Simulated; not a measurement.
Most stable of the computed structures of the (100) surface of germanium against the chemical potentials. Δμ(H) counts from half an H2 molecule at 0 K. Candidates: 1 pair of surface atoms bonded, H on 1 of 2 dangling bonds, none on a paired Ge at depth 0.0 Å; unpaired: 0 pairs of surface atoms bonded, H on every dangling bond; 1 pair of surface atoms bonded, H on every dangling bond; unpaired: 0 pairs of surface atoms bonded, no caps; 1 pair of surface atoms bonded, no caps. Reservoirs: Ge: germanium. These are constructed structures in small cells; real faces may alloy, dewet or reconstruct in larger ones, and not all known structures of the face are among them. Slabs of 20 Ge atoms, Fermi-Dirac smearing of 0.025 eV. Bottom of the slabs: built like the top, H on every dangling bond, free. Relaxed from the named starts with such symmetry as they have, on meshes of like density; energies extrapolated to zero smearing; spin only where a row says so; no spin-orbit coupling, no U. Brackets mark spin-polarised runs, whose order is one that fits the cell.

Computed with PBE (plane waves to 420 eV, PAW).

```json
[
 {"Δμ(H) (eV)": "-2.0", "lowest structure": "1 pair of surface atoms bonded, no caps"},
 {"Δμ(H) (eV)": "-1.5", "lowest structure": "1 pair of surface atoms bonded, no caps"},
 {"Δμ(H) (eV)": "-1.0", "lowest structure": "1 pair of surface atoms bonded, no caps"},
 {"Δμ(H) (eV)": "-0.5", "lowest structure": "[?]"},
 {"Δμ(H) (eV)": "0.0", "lowest structure": "[?]"}
]
```

Q: Fill in the missing entries.

A: 
- -0.5, lowest structure: 1 pair of surface atoms bonded, H on every dangling bond
- 0.0, lowest structure: 1 pair of surface atoms bonded, H on every dangling bond
